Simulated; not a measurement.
Sn: response to strain

The reference is Sn in the diamond structure (space group Fd-3m, No. 227; relaxed with 0.1 eV smearing).

```yaml
crystal:
  lattice:
    - [0.00000, 3.27009, 3.27009]
    - [3.27009, 0.00000, 3.27009]
    - [3.27009, 3.27009, 0.00000]
  atoms:
    - { symbol: Sn, position: [0.00000, 0.00000, 0.00000] }
    - { symbol: Sn, position: [0.25000, 0.25000, 0.25000] }
```

Cartesian axes are those of the cell as printed.

Strains are applied to the cell and any free atomic positions relax; under biaxial strain the out-of-plane vector relaxes too.

Computed with PBEsol/PAW, spin-orbit coupling left out.

Candidates:
(a) biaxial strain −1.00 %, plane normal [001], relaxed out of plane
(b) biaxial strain +0.50 %, plane normal [001], relaxed out of plane
(c) biaxial strain +1.50 %, plane normal [001], relaxed out of plane
(d) biaxial strain −0.50 %, plane normal [001], relaxed out of plane

**Question.** Order them by out-of-plane strain, highest first.

**Answer.** (a) biaxial strain −1.00 %, plane normal [001], relaxed out of plane (+1.03 %), (d) biaxial strain −0.50 %, plane normal [001], relaxed out of plane (+0.52 %), (b) biaxial strain +0.50 %, plane normal [001], relaxed out of plane (-0.51 %), (c) biaxial strain +1.50 %, plane normal [001], relaxed out of plane (-1.53 %)

Whether these cells are dynamically stable was not tested.
